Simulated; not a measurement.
## Pulling apart fcc Ir on a (211) plane

A periodic column of 16 atoms of fcc Ir on a (211) plane, 12.6 Å high with a cross-section of 18.35 Å², is opened rigidly by δ between two planes (Ir and Ir) that lie 0.79 Å apart in the crystal; no atom relaxes. E is the energy per area over the closed crystal. It reaches 5.74 J/m² at δ = 3.5 Å and 5.798 J/m² at 7 Å, which is taken as W, the work of separation into unrelaxed faces. Rose's binding relation, made for metals, has E = W·[1 - (1 + t)·exp(-t)] with t = δ/λ, so each row gives a t, and t should be a line through zero in δ. At large t a small error in W moves t much: 1 % in W is about 0.05 at t = 3. Level of theory: PBE (plane waves to 420 eV, PAW). All rows share a 15×6×4 k mesh and Fermi-Dirac smearing of 0.1 eV (energies taken to zero smearing), without spin polarisation or spin-orbit coupling.

| δ (Å) | t | E (J/m²) |
|---|---|---|
| 0.30 | 0.58 | 0.663 |
| 0.45 | 0.86 | 1.224 |
| 0.60 | 1.13 | 1.799 |
| 0.80 | 1.48 | 2.519 |
| 1.00 | 1.82 | 3.155 |
| 1.70 | ? | ? |

Task: Using a straight line, estimate the missing t at δ = 1.70 from the other rows, showing the fit.

Result: With u = δ - 0.63, the rows have u = -0.33000, -0.18000, -0.03000, 0.17000, 0.37000. Means: u 0, t 1.174. About the means, the sum of products is 0.54490 and the sum of squares of u is 0.30800; the slope is their ratio. Least squares gives t = 1.174 + 1.769·u. Residuals (row less fit): -0.010, 0.004, 0.009, 0.005, -0.009; standard error 0.010 (degrees of freedom: 3). The slope gives λ = 0.57 Å, and the line's value at δ = 0 is 0.06, where the relation has zero. The relation's largest opening stress is W/(e·λ) = 5.798/(2.718 × 0.57) × 10 = 37 GPa; the steepest step between computed openings has 38 GPa. At the withheld row, u = 1.07000, so t = 1.174 + 1.769 × 1.07000 = 3.067. The calculation gives 3.06, 0.007 below the prediction (0.3 % of the range of t in the table). The row lies outside the fitted rows, so this is an extrapolation.

 Openings of 0.15, 1.3, 2.2 and 2.8 Å were run too and aren't shown. Only series are tabulated where E rises all the way to W of 0.6 J/m² or more and the shown t lie near a line through zero, so the table doesn't show how often the relation holds.

In energy, the predicted t means E = 5.798 × [1 - (1 + 3.07)·exp(-3.07)] = 4.70 J/m², against 4.70 J/m² from the run.

Each row is one calculation, so residuals can be the form's limits or numerical noise.
